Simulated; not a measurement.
A structure of (Pb,Sn)Se alloy cell PbSnSe2 (rock salt start) off equilibrium:

```xyz
32
Lattice="-6.1351 6.1351 6.1351 6.1351 -6.1351 6.1351 6.1351 6.1351 -6.1351" Properties=species:S:1:pos:R:3 pbc="T T T"
Sn     6.1350     3.0676    -3.0603
Pb     6.1259     0.0096    -0.0092
Pb     6.1353    -3.0772     3.0674
Pb     3.0768     6.1447    -3.0583
Pb     0.0093    -0.0001    -0.0003
Sn     3.0748     3.0676    -0.0001
Pb     3.0583    -0.0001     3.0678
Sn     6.1424     3.0733     3.0603
Sn     3.0603    -3.0617     6.1424
Pb    -0.0003     6.1350     0.0093
Sn    -0.0072     3.0676     3.0677
Pb     3.0678     6.1350     3.0583
Sn     0.0004    -0.0056     6.1355
Pb     3.0674     3.0578     6.1353
Sn    -3.0679     6.1295     3.0672
Sn    -3.0675     3.0676     6.1279
Se     3.0509    -0.0188     6.1518
Se    -3.0674     3.0845     3.0677
Se     3.0841     6.1351     0.0000
Se    -0.0181     3.0514     6.1170
Se     3.0676     3.0676     3.0495
Se     0.0167    -0.0188     9.1860
Se     0.0180     9.2027     0.0000
Se     3.0675     0.0000    -0.0165
Se    -0.0165     6.1351     3.0675
Se     3.0495    -3.0675     3.0676
Se     9.2028     0.0179    -0.0001
Se    -0.0001     3.0676     0.0180
Se     3.0857     3.0514    -3.0494
Se     0.0000     0.0000     3.0841
Se     6.1349     3.0845    -0.0002
Se     6.1350     0.0179     3.0677
```

All values below come from PBE (plane waves to 420 eV, PAW). No spin–orbit coupling. Its k-point mesh 3×3×3, Fermi–Dirac width 0.01 eV.

Q: What forces act on the atoms (eV/Å, in the order given), and what is the pressure?

A: 
```tsv
atom	Fx	Fy	Fz
Sn1	0.001	0.001	-0.014
Pb2	0.030	-0.022	0.030
Pb3	-0.001	0.028	0.001
Pb4	-0.030	-0.022	-0.030
Pb5	-0.030	-0.001	0.001
Sn6	-0.014	0.001	0.001
Pb7	0.030	-0.001	-0.001
Sn8	-0.015	-0.020	0.015
Sn9	0.015	-0.020	-0.015
Pb10	0.001	-0.001	-0.030
Sn11	0.014	0.001	-0.001
Pb12	-0.001	-0.001	0.030
Sn13	-0.001	0.012	-0.001
Pb14	0.001	0.028	-0.001
Sn15	0.001	0.012	0.001
Sn16	-0.001	0.001	0.014
Se17	-0.102	-0.098	0.102
Se18	-0.001	0.105	-0.001
Se19	0.102	-0.001	-0.001
Se20	-0.096	-0.099	-0.096
Se21	0.001	0.000	-0.097
Se22	0.102	-0.098	-0.102
Se23	0.097	0.000	-0.001
Se24	0.001	-0.001	-0.102
Se25	-0.102	-0.001	0.001
Se26	-0.097	0.000	0.001
Se27	-0.001	0.094	0.001
Se28	-0.001	0.000	0.097
Se29	0.096	-0.099	0.096
Se30	-0.001	-0.001	0.102
Se31	0.001	0.105	0.001
Se32	0.001	0.094	-0.001
```

Pressure: 0.24 GPa.
